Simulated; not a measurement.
```xyz
47
Lattice="24.5000 0.0000 0.0000 0.0000 24.0000 0.0000 0.0000 0.0000 4.4419" Properties=species:S:1:pos:R:3 pbc="T T T"
W      5.6776    10.5174     0.0000
W      5.5933    12.0000     2.2210
W      5.6776    13.4826     0.0000
W      7.9749     7.3503     2.2210
W      7.8276     8.8475     0.0000
W      7.6495    10.3825     2.2210
W      7.7425    12.0000     0.0000
W      7.6495    13.6175     2.2210
W      7.8276    15.1525     0.0000
W      7.9749    16.6497     2.2210
W     10.0648     5.8128     2.2210
W      9.9994     7.1812     0.0000
W     10.0061     8.8438     2.2210
W      9.9899    10.4119     0.0000
W      9.9700    12.0000     2.2210
W      9.9899    13.5881     0.0000
W     10.0061    15.1562     2.2210
W      9.9994    16.8188     0.0000
W     10.0648    18.1872     2.2210
W     12.2500     5.8032     0.0000
W     12.2500     7.2157     2.2210
W     12.2500     8.8528     0.0000
W     12.2500    10.4301     2.2210
W     12.2500    12.0000     0.0000
W     12.2500    13.5699     2.2210
W     12.2500    15.1472     0.0000
W     12.2500    16.7843     2.2210
W     12.2500    18.1968     0.0000
W     14.4352     5.8128     2.2210
W     14.5006     7.1812     4.4419
W     14.4939     8.8438     2.2210
W     14.5101    10.4119     4.4419
W     14.5300    12.0000     2.2210
W     14.5101    13.5881     4.4419
W     14.4939    15.1562     2.2210
W     14.5006    16.8188     4.4419
W     14.4352    18.1872     2.2210
W     16.5251     7.3503     2.2210
W     16.6724     8.8475     4.4419
W     16.8505    10.3825     2.2210
W     16.7575    12.0000     4.4419
W     16.8505    13.6175     2.2210
W     16.6724    15.1525     4.4419
W     16.5251    16.6497     2.2210
W     18.8224    10.5174     4.4419
W     18.9067    12.0000     2.2210
W     18.8224    13.4826     4.4419
```

The numbers are results of PBE (plane waves to 420 eV, PAW), not measurements. Mesh 1×1×14. No spin polarisation, so a magnetic state wasn't tested. It repeats along c; a and b span vacuum. A model structure. Only distortions within the start's symmetry and period were free. Values not marked SOC lack spin–orbit coupling. Buckling under compression is shut out by symmetry and the short period.

Task: Say what this body is, and give its properties.

Result: Bare W wire along [110], 47 atoms a period. An idealised model, cut from the bulk lattice.
- largest distance between nuclei across the axis = 13.48 Å
- energy over the bulk W = +1030 meV/atom
- PBE gap = none (under 0.01 eV)
- crossings of the Fermi level between Γ and the zone edge (49 points) = 14, each for both spins (ideal conductance 14 × 2e²/h)
- axial stiffness dF/dε = 502 nN
